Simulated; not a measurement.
## A computed series for ZnS: response to strain

Take ZnS in the zinc blende structure (space group F-43m, No. 216) as the base.

```
ZnS
1.0
    0.00000     2.72172     2.72172
    2.72172     0.00000     2.72172
    2.72172     2.72172     0.00000
Zn S
1 1
Direct
  0.00000   0.00000   0.00000
  0.25000   0.25000   0.25000
```

Cartesian axes are those of the cell as printed.

Strains are applied to the cell and any free atomic positions relax; under biaxial strain the out-of-plane vector relaxes too.

Level of theory: PBE, PAW, cutoff 420 eV, no spin-orbit coupling.

Notes on the quantities. energy relative to the base: free energy F.

| biaxial strain, plane normal [001], relaxed out of plane (%) | energy relative to the base (meV/atom) |
|---|---|
| 0 | 0.0 |
| 0.5 | ? |
| 1 | 1.1 |
| 1.5 | 2.4 |
| 2 | 4.3 |
| 2.5 | 6.6 |
| 3 | 9.4 |

**Question.** Fit ΔE = Aε² + Bε³ (ε in %) to the rows shown and predict the withheld row.

**Answer.** Least squares on the printed values gives A = 1.12 and B = -0.024 meV/atom (largest residual 0.0 meV/atom); this predicts 0.3 meV/atom, and the run gives 0.3 meV/atom, in agreement.

Stability against distortions was not tested.
